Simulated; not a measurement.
## ZnS (P6₃mc, No. 186, 12 atoms in the cell; start COD 9013162; 6H polytype, with a stacking between those of zinc blende and wurtzite): cohesive energy by level of theory

No measured value is used here.

```tsv
level (code)	value (eV/atom)	cell (Å³/atom)
LDA	3.72	18.57
PBE	2.90	20.17
PBEsol	3.30	19.22
PBE-D3(BJ)	3.21	19.42
r²SCAN	3.19	19.58
r²SCAN+rVV10	3.35	19.36
HSE06	2.98	19.96
```

Free atoms are spin-polarised, in the lowest state found; at levels without +SOC their spin–orbit coupling is left out.  LDA, PBE, PBEsol, PBE-D3(BJ), r²SCAN, r²SCAN+rVV10, HSE06: the relaxation could not lower the start's symmetry, so the cell can be a saddle point above a distorted one. Each level is taken at its own relaxed cell. Cutoffs and k meshes differ between the levels. The program's density-functional and Hartree–Fock values are scalar-relativistic unless marked +SOC, with PAW data made under PBE.

The program is a code for electronic structure.
